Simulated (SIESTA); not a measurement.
SIESTA run on the (001) slab of Bi (cut from a parent of space group no. 166; 6 atoms in the cell): self-consistent single point.

Computed with GGA PBE with spin-orbit coupling, numerical atomic orbitals DZP, PseudoDojo PBE fully relativistic norm-conserving potentials (rewritten from UPF to PSML) (SIESTA).

```yaml
crystal:
  lattice:
    - [4.48175, 0.00000, 0.00000]
    - [-2.24087, 3.88131, 0.00000]
    - [0.00000, 0.00000, 25.50380]
  atoms:
    - { symbol: Bi, position: [0.66667, 0.33333, 0.31368] }
    - { symbol: Bi, position: [0.00000, 0.00000, 0.37630] }
    - { symbol: Bi, position: [0.33333, 0.66667, 0.46869] }
    - { symbol: Bi, position: [0.66667, 0.33333, 0.53131] }
    - { symbol: Bi, position: [0.00000, 0.00000, 0.62370] }
    - { symbol: Bi, position: [0.33333, 0.66667, 0.68632] }
```

Reference input (self-consistent single point, DFT, GGA PBE, numerical atomic orbitals DZP, PseudoDojo PBE standard norm-conserving potentials (rewritten from UPF to PSML)): XC.functional = GGA; XC.authors = PBE; potentials = PseudoDojo PBE standard; PAO.BasisSize = DZP; PAO.EnergyShift = 0.005 Ry; MeshCutoff = 350 Ry; kgrid.MonkhorstPack = 5 5 1; OccupationFunction = FD; ElectronicTemperature = 1160.45 K; MaxSCFIterations = 150; SCF.Mixer.Method = Pulay; SCF.Mixer.Weight = 0.25. This run's input differs from it in these lines:

```diff
@@ -1,2 +1,2 @@
-# files in the folder: Bi.psml (PseudoDojo PBE standard)
+# files in the folder: Bi.psml (PseudoDojo PBE fully relativistic)
 SystemName  Bi
@@ -37,2 +37,11 @@
 ElectronicTemperature        1160.45 K
+Spin                         spin-orbit
+%block DM.InitSpin
+  1 0.00 0.00 0.00
+  2 0.00 0.00 0.00
+  3 0.00 0.00 0.00
+  4 0.00 0.00 0.00
+  5 0.00 0.00 0.00
+  6 0.00 0.00 0.00
+%endblock DM.InitSpin
```

Output (repeated stretches shortened):

```
        iscf     Eharris(eV)        E_KS(eV)     FreeEng(eV)     dDmax    Ef(eV) dHmax(eV)
   scf:    1   -13314.722820   -13323.485710   -13323.565135  0.245763 -3.545902  2.633754
     spin moment: {S} , |S| = {    0.00000   -0.00000   -0.00000 }     0.00000
   scf:    2   -13323.291718   -13323.573766   -13323.656525  0.038820 -3.711669  1.633847
     spin moment: {S} , |S| = {   -0.00000   -0.00000   -0.00000 }     0.00000
   scf:    3   -13323.586119   -13323.693886   -13323.773332  0.017472 -3.658534  1.723225
     spin moment: {S} , |S| = {    0.00000   -0.00000   -0.00000 }     0.00000
   [... lines left out ...]
     spin moment: {S} , |S| = {    0.00000    0.00000   -0.00000 }     0.00000
   scf:    9   -13323.786829   -13323.786798   -13323.867397  0.000157 -3.685343  0.005024
     spin moment: {S} , |S| = {   -0.00000    0.00000   -0.00000 }     0.00000
   scf:   10   -13323.787002   -13323.786796   -13323.867397  0.000144 -3.683947  0.000967
     spin moment: {S} , |S| = {   -0.00000   -0.00000   -0.00000 }     0.00000
   scf:   11   -13323.786797   -13323.786796   -13323.867398  0.000026 -3.684217  0.000117
     spin moment: {S} , |S| = {    0.00000    0.00000   -0.00000 }     0.00000
SCF Convergence by DM+H criterion
max |DM_out - DM_in|         :     0.0000261542
max |H_out - H_in|      (eV) :     0.0001169043
SCF cycle converged after 11 iterations

Using DM_out to compute the final energy and forces

siesta: E_KS(eV) =           -13323.7868

siesta: E_KS - E_eggbox =    -13323.7868

siesta: Atomic forces (eV/Ang):
     1   -0.000007    0.000005   -0.647577
     2    0.000006   -0.000004    0.399524
     3    0.000026   -0.000014   -0.318656
     4   -0.000026    0.000014    0.318656
     5   -0.000006    0.000004   -0.399522
     6    0.000007   -0.000005    0.647574
   Tot   -0.000000   -0.000000   -0.000000
   Max    0.647577
   Res    0.274978    sqrt( Sum f_i^2 / 3N )
   Max    0.647577    constrained

   [... lines left out ...]
siesta: FreeEng =    -13323.867398
   [... lines left out ...]

siesta: Cell volume =        443.640159 Ang**3

siesta: Pressure (static):
siesta:                Solid            Molecule  Units
siesta:           0.00010722          0.00007332  Ry/Bohr**3
siesta:           0.00984443          0.00673196  eV/Ang**3
siesta:          15.77252126         10.78579620  kBar

siesta: Electric dipole (a.u.)  =   -0.000000    0.000000    0.000002
siesta: Electric dipole (Debye) =   -0.000000    0.000000    0.000006
```

The run converged in 11 iterations. Against the reference run the largest force goes from 0.599 to 0.648 eV/Å.

The starting cell has typed, rounded lattice constants, without a prior relaxation at this level. The slab is cut from that crystal, and its faces are unrelaxed. Its lattice was rescaled in the plane by a random factor within 2.5 % of one. Values carry the incompleteness of an atom-centred basis.

Cost on one core of a shared machine: roughly 60 s.
